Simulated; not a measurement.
cubic perovskite BaTiO3, (001) cell, strained to SrTiO3 +2.0% (BaTiO3 held in this type, which need not be the stable form; untilted and non-polar, as the cell's symmetry holds it, where a distortion can lie lower; held in plane at the lattice of SrTiO3 strained by +2 %): strain -0.10 and -0.10 % in plane, +0.07 % along the normal after relaxing.

```yaml
crystal:
  lattice:
    - [4.01520, 0.00000, 0.00000]
    - [0.00000, 4.01520, 0.00000]
    - [0.00000, 0.00000, 4.02228]
  atoms:
    - { symbol: Ba, position: [0.00000, 0.00000, 0.00000] }
    - { symbol: O, position: [0.50000, 0.50000, 0.00000] }
    - { symbol: Ti, position: [0.50000, 0.50000, 0.50000] }
    - { symbol: O, position: [0.50000, 0.00000, 0.50000] }
    - { symbol: O, position: [0.00000, 0.50000, 0.50000] }
```

Levels used, each named beside its values: PBE (plane waves to 420 eV, PAW); r2SCAN (plane waves to 500 eV, PAW); PBE with spin-orbit coupling (plane waves to 420 eV, PAW); HSE06 (plane waves to 420 eV, PAW); HSE06 with spin-orbit coupling (plane waves to 420 eV, PAW). Geometries and values that name no level are of the first. Values not marked SOC have no spin–orbit coupling; the runs are not spin-polarised; PBE gaps are too small against experiment. Its k-point mesh 8×8×8, Fermi–Dirac width 0.01 eV. HSE06 ran on meshes of its own (5×5×5, 4×4×4); its edges and gaps are taken over the mesh and over extra points off it, mostly where PBE has its edges.

All levels ran on one geometry.

| level | mesh | gap (eV) | valence edge over the mean potential (eV) | conduction edge (eV) |
|---|---|---|---|---|
| PBE | 8×8×8 | 1.78 | 4.58 | 6.36 |
| r2SCAN | 8×8×8 | 2.13 | 4.27 | 6.39 |
| HSE06 | 5×5×5 | 3.17 | 3.56 | 6.72 |
| PBE+SOC | 8×8×8 | 1.77 | 4.58 | 6.35 |
| HSE06+SOC | 4×4×4 | 3.14 | 3.57 | 6.70 |
